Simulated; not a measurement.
Start of a relaxation of (ZnS)1/(ZnTe)3 zinc blende (001) superlattice on ZnTe:

```yaml
crystal:
  lattice:
    - [4.36992, 0.00000, 0.00000]
    - [0.00000, 4.36992, 0.00000]
    - [0.00000, 0.00000, 11.73950]
  atoms:
    - { symbol: Zn, position: [0.00000, 0.00000, 0.00000] }
    - { symbol: S, position: [0.50000, 0.00000, 0.10518] }
    - { symbol: Zn, position: [0.50000, 0.50000, 0.21036] }
    - { symbol: Te, position: [0.00000, 0.50000, 0.34197] }
    - { symbol: Zn, position: [0.00000, 0.00000, 0.47357] }
    - { symbol: Te, position: [0.50000, 0.00000, 0.60518] }
    - { symbol: Zn, position: [0.50000, 0.50000, 0.73679] }
    - { symbol: Te, position: [0.00000, 0.50000, 0.86839] }
```

All values below come from PBE (plane waves to 420 eV, PAW). Scalar-relativistic, without spin–orbit coupling. Its k-point mesh 6×6×2, Fermi–Dirac width 0.01 eV.

Held fixed: cell quantities a, b, angles; free forces relaxed under 0.02 eV/Å.

### Question
What does it relax into, and how much energy is released?

### Answer
The energy falls by 0.017 eV, and the end has space group P-4m2, which the start had and the run cannot lower.

```yaml
crystal:
  lattice:
    - [4.36992, 0.00000, 0.00000]
    - [0.00000, 4.36992, 0.00000]
    - [0.00000, 0.00000, 11.55257]
  atoms:
    - { symbol: Zn, position: [0.00000, 0.00000, 0.00365] }
    - { symbol: S, position: [0.50000, 0.00000, 0.10518] }
    - { symbol: Zn, position: [0.50000, 0.50000, 0.20671] }
    - { symbol: Te, position: [0.00000, 0.50000, 0.33885] }
    - { symbol: Zn, position: [0.00000, 0.00000, 0.47164] }
    - { symbol: Te, position: [0.50000, 0.00000, 0.60518] }
    - { symbol: Zn, position: [0.50000, 0.50000, 0.73872] }
    - { symbol: Te, position: [0.00000, 0.50000, 0.87150] }
```
